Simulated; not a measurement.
Structures of equal composition on the (100) surface of rock-salt TiC: Ru on all Ti sites of the second plane; Ru on all Ti sites of the top plane. The slabs share one bottom face, and each structure is named by its start. These are constructed structures in small cells; real faces may alloy, dewet or reconstruct in larger ones, and not all known structures of the face are among them. Slabs of about 13 Å with all that they carry, Fermi-Dirac smearing of 0.1 eV. Bottom of the slabs: a bare face, its two planes held. Relaxed from the named starts with such symmetry as they have, on meshes of like density; energies extrapolated to zero smearing; no spin-orbit coupling, no U. Spin-polarised runs, if any, are marked in brackets, and their order is one that fits the cell; the others ran without spin.

Host crystal: rock-salt TiC, a metal or without a clear band gap (PBE).

The numbers are results of PBE (plane waves to 420 eV, PAW), not measurements.

Order them by energy per 1x1 cell (lowest first) at the level PBE.

Ru on all Ti sites of the top plane (0.000 eV), Ru on all Ti sites of the second plane (0.401 eV)
